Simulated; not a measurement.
The starting structures come from a database of crystals and need not be the phases stable at ambient conditions.

By LDA and PBEsol, the system below comes out a metal.

Given:

```yaml
crystal:
  lattice:
    - [3.99503, 0.00000, 0.00000]
    - [0.00000, 3.99503, 0.00000]
    - [1.99751, -1.99751, 8.32611]
  atoms:
    - { symbol: Y, position: [0.50000, 0.50000, 0.00000] }
    - { symbol: Y, position: [0.75000, 0.75000, 0.50000] }
    - { symbol: Ge, position: [0.17201, 0.32799, 0.65598] }
    - { symbol: Ge, position: [0.92201, 0.07799, 0.15598] }
    - { symbol: Ge, position: [0.07799, 0.92201, 0.84402] }
    - { symbol: Ge, position: [0.32799, 0.17201, 0.34402] }
```

Space group of this cell: I4_1/amd. The cell is taken as given; by PBEsol its mean pressure is -3.4 GPa.

The current runs along the normal of the first two printed vectors, the (001) plane. All runs by the program, plane waves and PAW, without spin-orbit coupling; the base is PBEsol.

```
run                                                      mean pressure (GPa)  G/A, both spins (10¹⁵ S/m²)
-------------------------------------------------------  -------------------  ---------------------------
base                                                                    -3.4                         0.50
all lengths scaled by 0.98                                               1.0                         0.52
all lengths scaled by 1.02                                              -6.7                         0.45
lda in place of pbesol                                                  -5.5                            …
lengths across the current scaled by 0.98, ions clamped                 -0.6                            …
lengths across the current scaled by 1.02, ions clamped                 -5.6                         0.45
lengths along the current scaled by 0.97, ions clamped                  -1.3                         0.49
lengths along the current scaled by 1.03, ions clamped                  -5.1                            …
```

**Question.** What belongs in the gaps?

**Answer.** 
- lda in place of pbesol, G/A, both spins (10¹⁵ S/m²): 0.48
- lengths across the current scaled by 0.98, ions clamped, G/A, both spins (10¹⁵ S/m²): 0.51
- lengths along the current scaled by 1.03, ions clamped, G/A, both spins (10¹⁵ S/m²): 0.46
